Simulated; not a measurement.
The reference is LiOsO3 (space group R3c, No. 161; a cell from a computed database, its experimental status unchecked).

```
CELL_PARAMETERS angstrom
      2.51482     1.45193     4.40634
     -2.51482     1.45193     4.40634
      0.00000    -2.90386     4.40634
ATOMIC_POSITIONS crystal
  Li 0.71501 0.71501 0.71501
  Li 0.21501 0.21501 0.21501
  Os 0.50002 0.50002 0.50002
  Os 0.00002 0.00002 0.00002
  O  0.38073 0.12075 0.75566
  O  0.75566 0.38073 0.12075
  O  0.12075 0.75566 0.38073
  O  0.25566 0.62075 0.88073
  O  0.88073 0.25566 0.62075
  O  0.62075 0.88073 0.25566
```

Cartesian axes are those of the cell as printed.

Level of theory: PBEsol, without spin-orbit coupling.

Modification: the cell is scaled by 0.9859 in all directions, atoms relaxed at fixed cell.

**Question.** Predict the stress tensor and what it implies for the stiffness.

**Answer.** Stress of the strained cell less that of the base (GPa, compression positive):
```
    7.7     0.0     0.0
    0.0     7.7     0.0
    0.0     0.0     8.3
```

Then B = −ΔP/(ΔV/V₀) with ΔV/V₀ = -0.0417 gives secant stiffness values (nonlinear terms included at this strain): B (at held cell shape, above the free-shape value) ≈ 189 GPa.

As a check, the harmonic strain energy ½ V₀ σ:ε is 10 meV/atom; the computed energy rise is 9.6 meV/atom.

Relaxations started from symmetric cells, and stability against distortions was not tested. Seeded moments were not kept for the base. No Hubbard U is applied, and correlation can decide whether such a compound is a metal. The final runs are not spin-polarised.
